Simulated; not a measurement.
# SiC (zinc blende, 3C), cut as octahedron centred on a ring, 68 atoms under an ending of 56 hydrogen atoms, 1.11 nm across

These are PBE (plane waves to 420 eV, PAW) values and carry that method's errors.

k-points: zone centre alone; occupations: Fermi-Dirac, 0.020 eV; spin polarisation not allowed. No spin-orbit coupling.

 The relaxation kept the symmetry of its start, so a lower minimum of less symmetry isn't excluded.

Levels round the gap, from the highest filled one. The participation number counts the atoms that a level spreads over, the last column its weight on the outer atoms and the ending.

```
level                  E (eV)  participation number  weight
-----------------  ----------  --------------------  ------
filled, level 157  (withheld)                    67    0.75
filled, level 158       -0.25                    67    0.75
filled, level 159       -0.23                    37    0.52
filled, level 160       -0.20                    54    0.80
filled, level 161       -0.20                    54    0.80
filled, level 162       -0.08                    59    0.78
filled, level 163        0.00                    49    0.61
filled, level 164        0.00                    49    0.61
empty, level 165   (withheld)                    75    0.65
empty, level 166         3.83                    75    0.65
empty, level 167         3.85                    65    0.61
empty, level 168         4.71                    94    0.85
empty, level 169         4.77                    99    0.78
empty, level 170         4.77                    99    0.78
empty, level 171         4.83                    90    0.77
empty, level 172   (withheld)                   108    0.83
```

Question: What belongs in the gaps?

Answer: 
- empty, level 165, E (eV): 3.83
- empty, level 172, E (eV): 4.87
- filled, level 157, E (eV): -0.25
